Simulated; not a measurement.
## Sc: alloy series

The reference is Sc in the hcp (Mg type) structure (space group P6_3/mmc, No. 194; a = 3.3295 Å, c = 5.1919 Å).

The other end (x = 1) is La in the same two-atom hcp structure, not its stable double-hcp form (space group P6_3/mmc, No. 194): 38.02 Å³/atom, gap zero.

La replaces a fraction x of Sc; each row is one arrangement (x, atoms in the cell, starting space group or random), fully relaxed.

Calculations: plane-wave PAW DFT at the r2SCAN level (unnamed code 500 eV), no SOC.

Notes on the quantities. deviation of the volume from the linear: from the linear (Vegard-type) interpolation between hcp Sc and hcp La; mixing energy: to 0.01 eV only: unlike meshes or grids.

```json
[
 {"case": "x(La) = 0.25, 8 atoms, Amm2", "deviation of the volume from the linear": "-1.7 %", "mixing energy": "+0.05 eV/atom"},
 {"case": "x(La) = 0.25, 8 atoms, P2_1/m (arrangement A)", "deviation of the volume from the linear": "-2.1 %", "mixing energy": "+0.05 eV/atom"},
 {"case": "x(La) = 0.25, 8 atoms, P2_1/m (arrangement B)", "deviation of the volume from the linear": "-1.6 %", "mixing energy": "+0.04 eV/atom"},
 {"case": "x(La) = 0.375, 8 atoms, Cmm2", "deviation of the volume from the linear": "-2.1 %", "mixing energy": "+0.09 eV/atom"},
 {"case": "x(La) = 0.625, 8 atoms, Pmm2", "deviation of the volume from the linear": "-2.7 %", "mixing energy": "+0.06 eV/atom"},
 {"case": "x(La) = 0.75, 8 atoms, Pmmn", "deviation of the volume from the linear": "-1.1 %", "mixing energy": "+0.03 eV/atom"}
]
```

These are small ordered cells, not random alloys; other orderings at the same x differ. Whether these cells are dynamically stable was not tested. All final runs are without spin polarisation. LaSc3, La3Sc5, La5Sc3 and La3Sc have a high density of states at the Fermi level and may be magnetic at this level.
